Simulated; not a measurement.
AlN in the zinc blende type, held in plane at the (001) lattices named and relaxed along the normal at PBE; tensile side. Left out are strains over 5 %, unequal in-plane strains and gaps under 0.1 eV.

These are PBE (plane waves to 420 eV, PAW) values and carry that method's errors. Scalar-relativistic, without spin–orbit coupling; PBE gaps are too small against experiment.

```
in-plane lattice of  in-plane strain (%)  PBE gap (eV)
-------------------  -------------------  ------------
GaN -3 %                          0.2100          3.29
AlN +1 %                           1.000      withheld
AlN +2 %                           2.000          3.09
GaN -1 %                           2.270          3.06
AlN +3 %                           3.000          2.99
GaN                                3.300          2.97
```

Q: Fit y = a + b x to the rows shown by least squares, with x the second column and y the third, and predict the withheld row.

A: The fit gives a = 3.307 and b = -0.105, with a root-mean-square miss of 0.007 on the rows shown. At x = 1.000 it predicts 3.20; the run gives 3.20, a miss of 0.00.
